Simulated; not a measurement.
Start from CdO in the rock salt structure (space group Fm-3m, No. 225; a = 4.7683 Å). Axes: x, y, z lie along the cube axes.

(Cell as relaxed with PBE.)

Levels (PAW, earlier PAW set): PBE (420 eV, spin-orbit coupling left out); r2SCAN (500 eV, spin-orbit coupling left out).

Each level relaxes its own structure.

```json
[
 {"base": "volume per atom", "PBE": "13.55 Å³", "r2SCAN": "13.05 Å³"},
 {"base": "lattice parameter a", "PBE": "4.768 Å", "r2SCAN": "4.708 Å"}
]
```

The change: the symmetric strain tensor [-0.0113 -0.0052 -0.0005; -0.0052 0.0008 0.0024; -0.0005 0.0024 -0.0201], atoms relaxed at fixed cell.

```json
[
 {"quantity": "energy relative to the base (free energy F)", "PBE": "+6.4 meV/atom", "r2SCAN": "…"},
 {"quantity": "pressure (mean of the normal stresses, compression positive)", "PBE": "4.3 GPa", "r2SCAN": "…"},
 {"quantity": "shortest interatomic distance", "PBE": "2.336 Å", "r2SCAN": "…"}
]
```

Given the PBE results, estimate those of r2SCAN.


- energy relative to the base (free energy F), r2SCAN: +7.4 meV/atom
- pressure (mean of the normal stresses, compression positive), r2SCAN: 5.0 GPa
- shortest interatomic distance, r2SCAN: 2.307 Å

PBE's energy relative to the base lies 1.0 meV/atom below r2SCAN's; PBE's pressure lies 0.76 GPa below r2SCAN's; PBE's shortest interatomic distance lies 0.029 Å above r2SCAN's (1.3 %). Neither level is exact; r2SCAN is the comparison here, not a measurement.

The mesh was chosen for an insulator and is coarse for the gapless case. Without a gap, meshes like the base's 12×12×12 leave anisotropic stresses uncertain by several tenths of a GPa, and small strain energies with them. No phonon test of stability was made. All final runs are without spin polarisation.
